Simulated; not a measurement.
A structure of WSe2 on TiS2 (TiS2 octahedral (1T); WSe2 trigonal-prismatic (1H); facing Se atop S, which symmetry holds and which is mostly a maximum against sliding; layers strained to one cell) off equilibrium:

```yaml
crystal:
  lattice:
    - [3.37198, 0.00000, 0.00000]
    - [-1.68599, 2.92022, 0.00000]
    - [0.00000, 0.00000, 27.32000]
  atoms:
    - { symbol: S, position: [0.66667, 0.33333, 0.32943] }
    - { symbol: Ti, position: [0.00000, 0.00000, 0.38177] }
    - { symbol: S, position: [0.33333, 0.66667, 0.43411] }
    - { symbol: Se, position: [0.33333, 0.66667, 0.54758] }
    - { symbol: W, position: [0.66667, 0.33333, 0.60908] }
    - { symbol: Se, position: [0.33333, 0.66667, 0.67057] }
```

Computed with PBE+D3(BJ) (plane waves to 420 eV, PAW). Scalar-relativistic, without spin–orbit coupling; the runs are not spin-polarised. Its k-point mesh 15×15×1, Fermi–Dirac width 0.05 eV. A dipole correction is on.

Task: What forces act on the atoms (eV/Å, in the order given)?

Result: 
```
atom     Fx     Fy      Fz
----  -----  -----  ------
S1    0.000  0.000  -0.022
Ti2   0.000  0.000   0.083
S3    0.000  0.000  -0.350
Se4   0.000  0.000   0.732
W5    0.000  0.000  -0.014
Se6   0.000  0.000  -0.430
```
